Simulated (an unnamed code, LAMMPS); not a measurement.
Ge well of 13 atomic layers along [001] in random Si0.2Ge0.8, interfaces sharp

Cell 17.11 × 17.11 × 57.37 Å, Si95Ge625, 720 atoms. Prepared with Tersoff's 1989 multicomponent potential (SiCGe.tersoff) run with LAMMPS: minimisation of the atomic positions in a fixed cell, which leaves this potential at a pressure of -3.3 GPa (tension). The DFT steps keep the same cell. 

That structure was relaxed on with PBE, support functions at accuracy medium on the grid of 370 eV run with the unnamed code. Basis: localised support functions (accuracy medium) on a full density matrix. k-points: zone centre alone; occupations: Fermi-Dirac, 0.010 eV; spin polarisation not allowed. No spin-orbit coupling.

**Question.** What does DFT change in the classical structure?

**Answer.** The energy falls by 0.4 meV an atom over 3 steps; atoms move by 0.022 Å root mean square, 0.05 Å at most.
```csv
quantity,classical minimum,after DFT steps
4-fold atoms (%),100.0,100.0
spread of bond angles (°),0.7,0.9
```
